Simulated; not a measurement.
This input is the reference run, MgSe in the rock salt structure (space group Fm-3m, No. 225), computed with PBEsol (PAW, spin-orbit coupling left out):

Input:
```yaml
crystal:
  lattice:
    - [0, 2.7247820013, 2.7247820013]
    - [2.7247820013, 0, 2.7247820013]
    - [2.7247820013, 2.7247820013, 0]
  atoms:
    - { symbol: Mg, position: [0, 0, 0] }
    - { symbol: Se, position: [0.5, 0.5, 0.5] }
basis: { ecutwfc: 420, ecutrho_ratio: 4, xc_grid: 2, fft_grid_basis: typed }
kpoints: { mp_grid: { grid: [10, 10, 10] } }
hamiltonian:
  xc: pbesol
  dispersion: none
  pseudopotentials: { kind: paw }
scf: { occupations: { method: fermi_dirac, width: 0.05 }, convergence: { dr2_threshold: 0.0000000002 } }
output: { forces: true, stress: true }
checkpoint: { write: state.ck, write_every: 1000 }
```

Task: Write the input for this change: tensile biaxial strain of 2.08 % in the plane normal to [111], as in epitaxy on a mismatched substrate; the out-of-plane cell vector and the atoms relax.

Result: 
Input:
```yaml
crystal:
  lattice:
    - [3.9335748729, 0, 0]
    - [1.9667874364, 3.4065757676, 0]
    - [1.9667874364, -1.1355252559, 3.1135856485]
  atoms:
    - { symbol: Mg, position: [0, 0, 0] }
    - { symbol: Se, position: [0, 0.5, 0.5] }
basis: { ecutwfc: 420, ecutrho_ratio: 4, xc_grid: 2, fft_grid_basis: typed }
kpoints: { mp_grid: { grid: [10, 10, 10] } }
hamiltonian:
  xc: pbesol
  dispersion: none
  pseudopotentials: { kind: paw }
scf: { occupations: { method: fermi_dirac, width: 0.05 } }
relax: { f_tol: 0.005, max_steps: 50, cell: { stress_tol: 0.01, fix: [a, b, gamma] } }
output: { forces: true, stress: true }
checkpoint: { write: state.ck, write_every: 1000 }
```
This is the input that was run; other choices of cell and start would serve too.

No phonon test of stability was made.
